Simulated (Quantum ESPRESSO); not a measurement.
Output of a Quantum ESPRESSO run (abridged):

```
     file Y.pbe-spn-kjpaw_psl.1.0.0.UPF: wavefunction(s)  4S 4P renormalized
     Message from routine setup:
     using ibrav=0 with symmetry is DISCOURAGED, use correct ibrav instead
     G-vector sticks info
     --------------------
     sticks:   dense  smooth     PW     G-vecs:    dense   smooth      PW
     Sum         979     559    163                80277    34779    5673

     bravais-lattice index     =            0
     lattice parameter (alat)  =       6.7391  a.u.
     unit-cell volume          =     852.8176 (a.u.)^3
     number of atoms/cell      =            4
     number of atomic types    =            1
     number of electrons       =        44.00
     number of Kohn-Sham states=           26
     kinetic-energy cutoff     =      45.0000  Ry
     charge density cutoff     =     315.0000  Ry
     scf convergence threshold =      1.0E-09
     mixing beta               =       0.7000
     number of iterations used =            8  plain     mixing
     Exchange-correlation= SLA  PW   PBX  PBC
                           (   1   4   3   4   0   0   0)

     crystal axes: (cart. coord. in units of alat)
               a(1) = (   1.000000   0.000000   0.000000 )
               a(2) = (  -0.500000   0.866025   0.000000 )
               a(3) = (   0.000000   0.000000   3.217507 )

     reciprocal axes: (cart. coord. in units 2 pi/alat)
               b(1) = (  1.000000  0.577350 -0.000000 )
               b(2) = (  0.000000  1.154701  0.000000 )
               b(3) = (  0.000000 -0.000000  0.310800 )

     ./Y.pbe-spn-kjpaw_psl.1.0.0.UPF
     Pseudo is Projector augmented-wave + core cor, Zval = 11.0
     Shape of augmentation charge: PSQ
     Using radial grid of 1223 points,  6 beta functions with:
     Q(r) pseudized with 0 coefficients

     atomic species   valence    mass     pseudopotential
     Y                11.00    88.90580     Y ( 1.00)

     24 Sym. Ops., with inversion, found (12 have fractional translation)

   Cartesian axes

     site n.     atom                  positions (alat units)
         1        Y      tau(   1) = (   0.0000000   0.0000000   0.0000000  )
         2        Y      tau(   2) = (   0.0000000   0.0000000   1.6087533  )
         3        Y      tau(   3) = (   0.0000000   0.5773503   0.8043766  )
         4        Y      tau(   4) = (   0.5000000   0.2886751   2.4131299  )

     number of k points=    38  Methfessel-Paxton smearing, width (Ry)=  0.0147
                       cart. coord. in units 2pi/alat
        k(    1) = (   0.0000000   0.0000000   0.0000000), wk =   0.0046296
        k(    2) = (   0.0000000   0.0000000   0.1035999), wk =   0.0092593
        k(    3) = (   0.0000000   0.0962250   0.0000000), wk =   0.0277778
   [... 35 lines left out ...]

     Dense  grid:    80277 G-vectors     FFT dimensions: (  40,  40, 128)

     Smooth grid:    34779 G-vectors     FFT dimensions: (  30,  30,  96)

     Initial potential from superposition of free atoms

     starting charge      43.9840, renormalised to      44.0000

     Self-consistent Calculation

     iteration #  1     ecut=    45.00 Ry     beta= 0.70
     Davidson diagonalization with overlap
     ethr =  1.00E-02,  avg # of iterations =  2.0

     Threshold (ethr) on eigenvalues was too large:
     Diagonalizing with lowered threshold

     Davidson diagonalization with overlap
     ethr =  2.95E-05,  avg # of iterations =  4.3

     total energy              =   -1130.39773623 Ry
     estimated scf accuracy    <       0.02121214 Ry

     iteration #  2     ecut=    45.00 Ry     beta= 0.70
     Davidson diagonalization with overlap
     ethr =  4.82E-05,  avg # of iterations =  2.0

     total energy              =   -1130.40090829 Ry
     estimated scf accuracy    <       0.00180027 Ry

     iteration #  3     ecut=    45.00 Ry     beta= 0.70
     Davidson diagonalization with overlap
     ethr =  4.09E-06,  avg # of iterations =  5.8

     total energy              =   -1130.39995432 Ry
     estimated scf accuracy    <       0.01160467 Ry

   [... 6 blocks of this kind left out ...]

     iteration # 10     ecut=    45.00 Ry     beta= 0.70
     Davidson diagonalization with overlap
     ethr =  6.79E-10,  avg # of iterations =  4.6

     total energy              =   -1130.40161322 Ry
     estimated scf accuracy    <       0.00000011 Ry

     iteration # 11     ecut=    45.00 Ry     beta= 0.70
     Davidson diagonalization with overlap
     ethr =  2.46E-10,  avg # of iterations =  3.1

     End of self-consistent calculation

          k = 0.0000 0.0000 0.0000 (  4313 PWs)   bands (ev):

   -32.5706 -32.5359 -32.5259 -32.4908 -12.8951 -12.5945 -12.5689 -12.3502
   -12.3502 -12.3066 -12.3066 -12.3059 -12.3059 -12.2617 -12.2617 -12.2488
     5.2651   6.6801   6.6938   8.0445  10.7977  10.8090  10.8558  11.6505
    11.6505  11.7088

          k = 0.0000 0.0000 0.1036 (  4330 PWs)   bands (ev):

   -32.5654 -32.5513 -32.5104 -32.4961 -12.8542 -12.7410 -12.4176 -12.3443
   -12.3443 -12.3283 -12.3283 -12.2947 -12.2840 -12.2840 -12.2677 -12.2677
     5.4462   5.9560   7.4294   7.9076  10.5847  10.6741  11.2879  11.7173
    11.7173  11.7406

   [... 36 blocks of this kind left out ...]

     the Fermi energy is    10.0113 ev

!    total energy              =   -1130.40161323 Ry
     estimated scf accuracy    <          2.0E-10 Ry
     smearing contrib. (-TS)   =       0.00003097 Ry
     internal energy E=F+TS    =   -1130.40164420 Ry

     The total energy is F=E-TS. E is the sum of the following terms:
     one-electron contribution =     -72.57290647 Ry
     hartree contribution      =      51.47479756 Ry
     xc contribution           =     -71.45262785 Ry
     ewald contribution        =    -233.98944375 Ry
     one-center paw contrib.   =    -803.86146369 Ry

     convergence has been achieved in  11 iterations

     Forces acting on atoms (cartesian axes, Ry/au):

     atom    1 type  1   force =     0.00000000    0.00000000    0.00000000
   [... zero for the other atoms too ...]

     Total force =     0.000000     Total SCF correction =     0.000000

          total   stress  (Ry/bohr**3)                   (kbar)     P=        9.92
   0.00006734  -0.00000000  -0.00000000            9.91       -0.00       -0.00
  -0.00000000   0.00006734  -0.00000000           -0.00        9.91       -0.00
  -0.00000000  -0.00000000   0.00006760           -0.00       -0.00        9.95

   JOB DONE.
```

Reconstruct the input of this run.

Other spellings and defaults could give the same log, and not every line can be read from it. The input that was run (DFT, PBE, plane waves, PSlibrary PAW (PBE) pseudopotentials):

```fortran
&CONTROL
 calculation = 'scf',
 outdir = './out',
 pseudo_dir = './',
 tprnfor = .true.,
 tstress = .true.,
/
&SYSTEM
 ibrav = 0,
 nat = 4,
 ntyp = 1,
 ecutwfc = 45,
 ecutrho = 315,
 occupations = 'smearing',
 smearing = 'mp',
 degauss = 0.0147,
/
&ELECTRONS
 conv_thr = 1.0d-9,
 mixing_beta = 0.7,
/
ATOMIC_SPECIES
Y     88.9058  Y.pbe-spn-kjpaw_psl.1.0.0.UPF
ATOMIC_POSITIONS {angstrom}
Y     0.00000000    0.00000000    0.00000000
Y     0.00000000    0.00000000    5.73710250
Y     0.00000000    2.05893454    2.86855125
Y     1.78308961    1.02946727    8.60565375
K_POINTS {automatic}
12 12 3  0 0 0
CELL_PARAMETERS {angstrom}
   3.56617923     0.00000000     0.00000000
  -1.78308961     3.08840180     0.00000000
   0.00000000     0.00000000    11.47420500
```

The starting cell was generated: these elements placed on a structure prototype, without a prior relaxation; it need not be a known phase or ordering of this composition. Its lattice was rescaled by a random factor within 2.5 % of one.
